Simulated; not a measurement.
NbSi2: Pb on a Si site, ideal-site start

Take an 18-atom supercell of NbSi₂ (space group P6_222, No. 180; a = 4.768 Å, c = 6.576 Å) at its relaxed geometry as the base.

Perturbation: one Si atom is replaced by Pb, atoms relaxed at fixed cell.

The values are results of an electronic-structure code, PBEsol, PAW, cutoff 420 eV, no spin-orbit coupling, earlier PAW set, not measurements. Γ-centred 4×7×5 mesh, Fermi–Dirac width 0.05 eV.

```yaml
energy_gained_by_relaxation: 0.73 eV
mean_distance_from_the_defect_site_to_its_nearest_host_atoms: 2.70 Å (base 2.56 Å)
```

In so small a cell the defect repeats every few ångströms: this is an ordered compound, not a dilute defect. The Pb atom started on the ideal Si site. The cell with the defect has no symmetry (P1), so none held the atoms in place. All final runs are without spin polarisation. The defect cell is not spin-polarised.
